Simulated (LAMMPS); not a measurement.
Surface tension of liquid KCl over temperature.

Level of theory: classical MD, rigid Lennard-Jones ions of Joung and Cheatham, J. Phys. Chem. B 112, 9020 (2008), set for SPC/E water, PPPM sums, 10 Å cutoff with tail terms, run in LAMMPS.

| T (K) | surface tension | excess energy |
|---|---|---|
| 1050 | 0.08 ± 0.02 N/m | 0.19 J/m² |
| 1210 | 0.074 ± 0.008 N/m | 0.20 J/m² |
| 1420 | 0.08 ± 0.01 N/m | 0.18 J/m² |

Caution: the potential ionic pair potential joung2008 is fitted for ions in water and for crystals near room temperature.

Caution (row 1050): this liquid lies under the melting point of about 1210 K that ionic pair potential joung2008 gives, so it is undercooled.

Uncertainties are statistical and leave out the potential's own error. They are too wide to show how the tension changes with temperature, so the nearly equal values don't mean that it stays constant. An excess energy well above the tension implies that the tension falls on heating.
